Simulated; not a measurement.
Step 6 of a relaxation of a melt-quenched model of amorphous carbon (C₆₄). It is a model cell: composition and starting density were chosen by hand, and all elements were melted together.

```yaml
crystal:
  lattice:
    - [8.08646, 0.00000, 0.00000]
    - [0.00000, 8.08646, 0.00000]
    - [0.00000, 0.00000, 8.08646]
  atoms:
    - { symbol: C, position: [0.90697, 0.47265, 0.87374] }
    - { symbol: C, position: [0.14164, 0.51460, 0.54738] }
    - { symbol: C, position: [0.34970, 0.90942, 0.41072] }
    - { symbol: C, position: [0.19616, 0.72996, 0.14860] }
    - { symbol: C, position: [0.73056, 0.21714, 0.68396] }
    - { symbol: C, position: [0.70124, 0.95678, 0.01982] }
    - { symbol: C, position: [0.34979, 0.13496, 0.95635] }
    - { symbol: C, position: [0.87799, 0.44636, 0.40955] }
    - { symbol: C, position: [0.54345, 0.55535, 0.85630] }
    - { symbol: C, position: [0.69760, 0.24721, 0.00558] }
    - { symbol: C, position: [0.55069, 0.46176, 0.71174] }
    - { symbol: C, position: [0.61341, 0.75128, 0.32364] }
    - { symbol: C, position: [0.43979, 0.97015, 0.56049] }
    - { symbol: C, position: [0.70950, 0.51782, 0.13818] }
    - { symbol: C, position: [0.07137, 0.50818, 0.96173] }
    - { symbol: C, position: [0.43854, 0.76659, 0.32014] }
    - { symbol: C, position: [0.16579, 0.89900, 0.18137] }
    - { symbol: C, position: [0.56092, 0.43023, 0.19996] }
    - { symbol: C, position: [0.15055, 0.41868, 0.38869] }
    - { symbol: C, position: [0.70725, 0.39968, 0.64158] }
    - { symbol: C, position: [0.60887, 0.98424, 0.87310] }
    - { symbol: C, position: [0.20472, 0.85915, 0.51842] }
    - { symbol: C, position: [0.57267, 0.86450, 0.59985] }
    - { symbol: C, position: [0.70740, 0.68225, 0.17598] }
    - { symbol: C, position: [0.24012, 0.49800, 0.86287] }
    - { symbol: C, position: [0.26482, 0.18730, 0.22975] }
    - { symbol: C, position: [0.95437, 0.51893, 0.56398] }
    - { symbol: C, position: [0.41581, 0.53293, 0.13034] }
    - { symbol: C, position: [0.13235, 0.70855, 0.53268] }
    - { symbol: C, position: [0.54901, 0.27304, 0.11355] }
    - { symbol: C, position: [0.61944, 0.84148, 0.76928] }
    - { symbol: C, position: [0.00241, 0.41865, 0.29036] }
    - { symbol: C, position: [0.40230, 0.18988, 0.10949] }
    - { symbol: C, position: [0.63759, 0.18183, 0.83766] }
    - { symbol: C, position: [0.71521, 0.41750, 0.45843] }
    - { symbol: C, position: [0.83393, 0.11217, 0.62027] }
    - { symbol: C, position: [0.94163, 0.78495, 0.03923] }
    - { symbol: C, position: [0.92681, 0.98169, 0.58073] }
    - { symbol: C, position: [0.78301, 0.09779, 0.07510] }
    - { symbol: C, position: [0.40582, 0.41930, 0.62487] }
    - { symbol: C, position: [0.95057, 0.08564, 0.10563] }
    - { symbol: C, position: [0.65776, 0.70421, 0.87186] }
    - { symbol: C, position: [0.19701, 0.08274, 0.72565] }
    - { symbol: C, position: [0.25935, 0.00647, 0.27487] }
    - { symbol: C, position: [0.56901, 0.39188, 0.37746] }
    - { symbol: C, position: [0.68152, 0.80376, 0.47333] }
    - { symbol: C, position: [0.81410, 0.40563, 0.02275] }
    - { symbol: C, position: [0.01002, 0.92719, 0.10785] }
    - { symbol: C, position: [0.10600, 0.98510, 0.61153] }
    - { symbol: C, position: [0.95990, 0.70125, 0.53960] }
    - { symbol: C, position: [0.85123, 0.82494, 0.51878] }
    - { symbol: C, position: [0.42167, 0.35512, 0.45889] }
    - { symbol: C, position: [0.08030, 0.20705, 0.07161] }
    - { symbol: C, position: [0.00199, 0.37793, 0.10497] }
    - { symbol: C, position: [0.35117, 0.67125, 0.20541] }
    - { symbol: C, position: [0.27866, 0.31765, 0.35834] }
    - { symbol: C, position: [0.07035, 0.66755, 0.04708] }
    - { symbol: C, position: [0.39069, 0.52762, 0.94882] }
    - { symbol: C, position: [0.46765, 0.10889, 0.82757] }
    - { symbol: C, position: [0.25067, 0.46842, 0.68857] }
    - { symbol: C, position: [0.18829, 0.14478, 0.90671] }
    - { symbol: C, position: [0.37100, 0.07040, 0.68376] }
    - { symbol: C, position: [0.75179, 0.77916, 0.02254] }
    - { symbol: C, position: [0.86261, 0.47156, 0.71413] }
```

Computed with PBE, scalar-relativistic without spin-orbit coupling (plane waves to 420 eV, PAW). Sampling: one k-point at (1/4, 1/4, 1/4); Fermi-Dirac width 0.05 eV; no spin polarisation.

Q: Predict the force on each atom.

A: 
```
atom     Fx     Fy     Fz
----  -----  -----  -----
C1     0.33   0.24   0.12
C2    -0.32   0.11   0.11
C3     0.03  -0.09   0.08
C4     0.57  -0.01   0.28
C5    -0.89   0.32   0.94
C6    -0.27   0.01   0.57
C7    -0.05   0.16  -0.21
C8     0.13  -0.02   0.20
C9     0.30   0.28  -0.14
C10    0.19  -0.01   0.05
C11   -0.33   0.20  -0.34
C12    0.13   0.05  -0.22
C13    0.44  -0.47  -0.26
C14    0.06  -0.30  -0.18
C15   -0.01  -0.26  -0.16
C16   -0.08  -0.10  -0.07
C17   -0.12  -0.05  -0.33
C18   -0.06  -0.28   0.15
C19   -0.22  -0.23  -0.32
C20    0.18   0.03   0.05
C21    0.89   1.24   0.13
C22   -0.26  -0.25  -0.10
C23   -0.08   0.33   0.29
C24   -0.09  -0.01   0.06
C25   -0.36  -0.09   0.18
C26   -0.79   0.07  -0.94
C27    0.03   0.28   0.03
C28    0.01  -0.07  -0.59
C29    0.13  -0.02  -0.31
C30    0.20  -0.03  -0.25
C31    0.26  -0.53   0.09
C32   -0.18   0.02   0.22
C33    0.10   0.04  -0.05
C34    0.22  -1.88  -0.86
C35   -0.10  -0.02  -0.19
C36    0.13  -0.24  -0.31
C37   -0.25   0.19   0.25
C38   -0.17  -0.22   0.29
C39   -0.04  -0.29  -0.39
C40    0.07   0.09   0.26
C41   -0.19  -0.16  -0.05
C42   -0.63   0.51  -0.62
C43    0.15  -0.06  -0.18
C44    0.08   0.21   0.31
C45    0.16   0.12  -0.03
C46   -0.36  -0.01  -0.05
C47    0.03  -0.10   0.13
C48    0.00   0.62   0.21
C49   -0.34   0.34   0.06
C50   -0.28  -0.39   0.23
C51    0.78   0.67  -0.07
C52   -0.07   0.13   0.30
C53    0.59   0.00   0.57
C54   -0.02  -0.31  -0.31
C55   -0.40   0.12   0.03
C56    0.27   0.06   0.35
C57   -0.19   0.03   0.19
C58    0.08  -0.05   0.31
C59    0.23   0.18   0.04
C60    0.51  -0.22  -0.06
C61   -0.39   0.13   0.29
C62   -0.26   0.06   0.38
C63    0.38   0.27   0.32
C64    0.13  -0.33  -0.49
```
(forces in eV/Å)
